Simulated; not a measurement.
**Worked sum: formation energy of the neutral 2 As_Si in Si (diamond, Fd-3m)**

Consider the formation energy of the neutral 2 As_Si in Si (diamond, Fd-3m). Reaction: 46 Si (diamond) + 2 As (R-3m) → cell A.

A: a supercell of 48 sites of Si (diamond, Fd-3m) with two times As on a Si site (4 Si at 2.41 Å); the closest two of these centres are 3.8 Å apart; the cell measures 5.42 × 5.42 × 32.5 Å, so each As has periodic images 5.42 Å away sideways, and the energy is that of a dense doped layer, not of an isolated pair; spin state with PBE: run without spin.

Setting: static, neutral cells (PAW) whose structures rest at the PBE+D3(BJ) level. The program runs with its PAW set soft_1. Other levels take these structures. The lattices are those relaxed with PBE+D3(BJ), so at other levels the solids can be strained. Larger cells are relaxed from a start prepared with the learned potential CHGNet, on a coarser mesh till forces fall under 0.03 eV/Å, which some starts already meet. Space groups of crystals are read within 0.01 Å. Mesh and cell size may move defect energies by 0.1 eV or more.

Total energies of the cells in eV, at zero smearing width. They compare only within one column; the weights balance every element.

```
cell           atoms  weight     r2SCAN+D4
-------------  -----  ------  ------------
A: Si:2 As_Si     48      +1  -39130.61527
Si (diamond)      48  −23/24  -30680.84468
As (R-3m)          2      −1   -9729.44313
```

r2SCAN+D4: (-39130.61527) − 23/24 × (-30680.84468) − (-9729.44313) = 1.304 eV.
